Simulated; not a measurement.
A stack in vacuum: 3 layers of germanene, parallel, no shift (each facing atom in line with the far atom of the next buckled sheet, a registry that symmetry holds; germanene a predicted or substrate-bound sheet, here free).

Method: PBE+D3(BJ) (plane waves to 420 eV, PAW). No spin–orbit coupling. Its k-point mesh 12×12×1, Fermi–Dirac width 0.05 eV. A dipole correction is on. The atoms were relaxed with the cell held fixed (in-plane lattice constant 4.02 Å).

**Question.** Predict its spacing.

**Answer.** 
```
Quantity                                                                                                                                Value
-----------------------------------------------------------  --------------------------------------------------------------------------------
gap between facing atomic planes                                                                                                 2.28, 2.28 Å
step of the vacuum level across the stack (top less bottom)                                                                           0.00 eV
bonding between the layers                                   chemical, by the spacing and the binding; the sheets are no longer the free ones
work functions of the lower and upper faces                                                                                  4.28 and 4.28 eV
```
